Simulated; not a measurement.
Results of r²SCAN+rVV10 (PAW) for SiF₄ (I-43m, No. 217, 5 atoms in the cell).

Settings: plane-wave cutoff 560 eV, 10×10×10 k mesh, Fermi–Dirac smearing 0.01 eV, scalar-relativistic PAW data made under PBE.

Response to compression and expansion:

| V (Å³/atom) | P (GPa) | direct gap at Γ (eV) | smallest gap on the k mesh (eV) |
|---|---|---|---|
| 13.831 | 0.58 | 9.645 | 8.807 |
| 14.119 | 0.28 | 9.645 | 8.803 |
| 14.407 | 0.00 | 9.597 | 8.798 |
| 14.695 | -0.20 | 9.549 | 8.797 |
| 14.983 | -0.40 | 9.504 | 8.795 |

The fundamental gap (8.80 eV at the equilibrium volume, with added k points) lies elsewhere than Γ–Γ.

Note: the relaxation could not lower the start's symmetry, so the cell can be a saddle point above a distorted one.
